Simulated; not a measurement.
Output of an unnamed-code run (abridged):

```
WARN the atoms were moved onto the symmetric positions of the space group found under crystal.symmetry.tolerance 1.0e-5 (fractional …
WARN basis.ecutwfc = 420 eV, the default
WARN dft: RAYON_NUM_THREADS=1 ignored (pool sized by the plan → 1); use --threads N
Pseudopotentials: kind: paw
Pseudopotential: Zn, paw, valence charge 12
Pseudopotential: P, paw, valence charge 5
Crystal: 4 atoms, lattice volume = 79.103 Å³
Basis set: ecut = 420 eV, 1499 PW (Γ), exchange–correlation on 50×50×96 points (8 copies of the dense FFT grid, shifted against one another)
Bands: 21, of which v1, the nominal top of the filled ones, is band 17 counted from 1 (16 counted from 0)
Symmetry: 12 space group operations
Space group: P63mc (ITA 186), of the structure as read, at distance tolerance 4.3e-5 Å
k-points: 42 of 500 (time reversal used)
PAW frozen core: Zn, regenerated for the run's functional, and the local potential with it
PAW frozen core: P, regenerated for the run's functional, and the local potential with it
Initial density: superposition of atomic densities (chi_scale 0.1, normalization cell, long waves kept (reshape's long-wave potential 0.00 eV rms))
Initial wavefunctions: pseudopotential atomic-orbital guess
Eigensolver: davidson
Functional: x = pbesol(κ = 0.804, μ = 0.12345679012345678), c = pbesol(β = 0.046)
SCF iter   1: F=—  HF=-8041.617997 eV  |F-HF|=—  |Δ(HF+E_count)|=         —  Δρ=3.31e-2  dr2=7.07e-1  ethr=3.10e-3  ⟨swp⟩=6.2  Hψ=5089  notcnv=0
all-band conjugate gradients solve this SCF's bands
preconditioner: auto → Kerker (q_TF=auto, 2.370 Å⁻¹)
SCF iter   2: F=—  HF=-8041.484094 eV  |F-HF|=—  |Δ(HF+E_count)|=   1.34e-1  Δρ=1.88e-2  dr2=1.73e-1  ethr=2.08e-3  ⟨swp⟩=2.0  Hψ=2009  notcnv=0  defer=6
SCF iter   3: F=—  HF=-8041.448514 eV  |F-HF|=—  |Δ(HF+E_count)|=   3.56e-2  Δρ=1.04e-2  dr2=7.30e-2  ethr=5.08e-4  ⟨swp⟩=2.0  Hψ=1436  notcnv=0  defer=4
SCF iter   4: F=—  HF=-8041.432535 eV  |F-HF|=—  |Δ(HF+E_count)|=   1.60e-2  Δρ=2.51e-3  dr2=3.92e-3  ethr=2.15e-4  ⟨swp⟩=2.2  Hψ=1779  notcnv=0  defer=5
SCF iter   5: F=—  HF=-8041.432710 eV  |F-HF|=—  |Δ(HF+E_count)|=   1.75e-4  Δρ=4.38e-4  dr2=3.03e-4  ethr=1.15e-5  ⟨swp⟩=2.5  Hψ=1679  notcnv=0  defer=7
SCF iter   6: F=—  HF=-8041.432791 eV  |F-HF|=—  |Δ(HF+E_count)|=   8.10e-5  Δρ=3.29e-4  dr2=6.15e-5  ethr=8.92e-7  ⟨swp⟩=2.9  Hψ=1838  notcnv=0  defer=7
SCF iter   7: F=—  HF=-8041.432810 eV  |F-HF|=—  |Δ(HF+E_count)|=   1.93e-5  Δρ=5.45e-5  dr2=1.63e-6  ethr=1.81e-7  ⟨swp⟩=3.0  Hψ=1688  notcnv=0  defer=7
SCF iter   8: F=—  HF=-8041.432812 eV  |F-HF|=—  |Δ(HF+E_count)|=   2.33e-6  Δρ=1.84e-5  dr2=1.69e-7  ethr=4.78e-9  ⟨swp⟩=2.0  Hψ=1532  notcnv=0  defer=7
SCF iter   9: F=-8041.432813 eV  HF=-8041.432813 eV  |F-HF|=2.95e-9  |Δ(HF+E_count)|=   1.32e-7  Δρ=2.68e-6  dr2=6.24e-9  ethr=2.94e-10  ⟨swp⟩=7.6  Hψ=4820  notcnv=0
SCF 1 converged in 9 iterations: F = -8041.432813 eV  dr2 = 6.24e-9
SCF converged after 9 iterations
Free energy (F): -8041.432813 eV
Harris-Foulkes:  -8041.432813 eV  (|F-HF|=2.95e-9)
Internal energy: -8041.391716 eV  (E = F + TS)
E sigma→0 (E₀):  -8041.412264 eV
Entropy (-TS):   -0.041097 eV (-10.274 meV/atom)
Fermi energy:    5.967695 eV
--- Per-component energies (eV) ---
  E_band       = 9.998268
  E_kinetic    = 428.264627
  E_local      = -4439.269389  (includes V_loc(G=0)·N_el)
  E_nonlocal   = 1699.606732
  E_hartree    = 1695.250683
  E_xc         = -298.045438
  E_vxc        = -222.524140  (∫ρ·V_xc dr)
  E_paw        = -4801.411809  (= ΣΔE_a)
  E_vpaw       = -846.583936  (= ΣTr[D̂ρ^β])
  E_aug_tail   = -0.000502  (compensation charges beyond the density's cutoff)
  E_ewald      = -2327.473525
  E_core_change = 1.686904  (= ΣΔE_core)
  E_smearing   = -0.041097  (= −TS)
  E_closure    = -0.000000  (closes the sum)
  Σ components = -8041.432813   (vs F -8041.432813, Δ=0.00e0)
--- Forces (eV/Å), atoms counted from 1 ---
  atom   1  Zn     0.00000000    -0.00000000    -0.01964521
  atom   2  Zn     0.00000000     0.00000000    -0.01964521
  atom   3  P      0.00000000    -0.00000000     0.01964301
  atom   4  P      0.00000000     0.00000000     0.01964301
  max |Σ_I F_I| component: 4.41e-6 eV/Å
--- Stress (GPa, compression-positive) ---
       -3.492224       0.000000       0.000000
        0.000000      -3.492224       0.000000
        0.000000       0.000000      -3.860347
  P = ⅓ Tr σ = -3.6149 GPa (-36.149 kbar)
  The stress holds the Pulay correction. Without it, at fixed plane waves, as pw.x and ABINIT print it: P = -3.6591 GPa
--- Band table (eV; the first three rows and the last of 42) ---
  k-point 0: bands = ["-5.4872", "-4.3430", "-0.9006", "-0.7814", "-0.7814", "-0.7221", "-0.7221", "-0.5139", "-0.5139", "-0.4716", "-0.4716", "-0.4064", "0.3427", "6.1566", "6.9004", "6.9004", "7.8076", "7.8076", "8.6705", "11.1004", "11.9957"]
  k-point 1: bands = ["-5.4020", "-4.4872", "-0.8974", "-0.7765", "-0.7765", "-0.7286", "-0.7286", "-0.6239", "-0.5093", "-0.5093", "-0.4750", "-0.4750", "0.9258", "5.1329", "6.9750", "6.9750", "7.7053", "7.7053", "9.7711", "11.1558", "11.9045"]
  k-point 2: bands = ["-5.1613", "-4.8181", "-0.8772", "-0.8058", "-0.7630", "-0.7630", "-0.7447", "-0.7447", "-0.4977", "-0.4977", "-0.4846", "-0.4846", "2.0915", "3.5503", "7.1799", "7.1799", "7.4568", "7.4568", "11.3061", "11.3070", "11.9667"]
  k-point 41: bands = ["-3.5977", "-3.5428", "-0.8002", "-0.7508", "-0.7276", "-0.7142", "-0.5369", "-0.5355", "-0.5072", "-0.4936", "0.0517", "0.1197", "1.6565", "1.8128", "3.3814", "3.8806", "4.7957", "5.0773", "9.7014", "9.9049", "10.6338"]
```

The structure:

```
CELL_PARAMETERS angstrom
      3.63466     0.00000     0.00000
     -1.81733     3.14771     0.00000
      0.00000     0.00000     6.91407
ATOMIC_POSITIONS crystal
  Zn 0.33333 0.66667 0.35584
  Zn 0.66667 0.33333 0.85584
  P  0.33333 0.66667 0.01916
  P  0.66667 0.33333 0.51916
```

Question: What input produced this log?

Answer: Other spellings and defaults could give the same log, and not every line can be read from it. The input that was run (DFT, PBEsol, plane waves, PAW files made with PBE):

Unnamed-code input:
```yaml
crystal:
  lattice:
    - [3.63466000, 0.00000000, 0.00000000]
    - [-1.81733000, 3.14770800, 0.00000000]
    - [0.00000000, 0.00000000, 6.91407000]
  atoms:
    - { symbol: Zn, position: [0.33333300, 0.66666700, 0.35584000] }
    - { symbol: Zn, position: [0.66666700, 0.33333300, 0.85584000] }
    - { symbol: P, position: [0.33333300, 0.66666700, 0.01916000] }
    - { symbol: P, position: [0.66666700, 0.33333300, 0.51916000] }
kpoints:
  mp_grid: { grid: [10, 10, 5] }
hamiltonian:
  xc: pbesol
  pseudopotentials: { paw: { folder: ./paw }, kind: paw }
scf:
  occupations: { method: gaussian, width: 0.2 }
output:
  forces: true
  eigenvalues: true
  stress: true
```

The starting cell comes from a database of computed structures (which also holds hypothetical and non-ambient phases and stackings), without a prior relaxation at this level. With a pressure of about -4 GPa the cell is away from its equilibrium volume at this level. The unnamed code's pressure includes its estimate of the finite-basis (Pulay) stress. The run gives no clean gap (levels at the Fermi energy touch, overlap or are partly filled at this smearing), which alone does not show that the compound is a metal.

The unnamed code is a program for electronic structure.
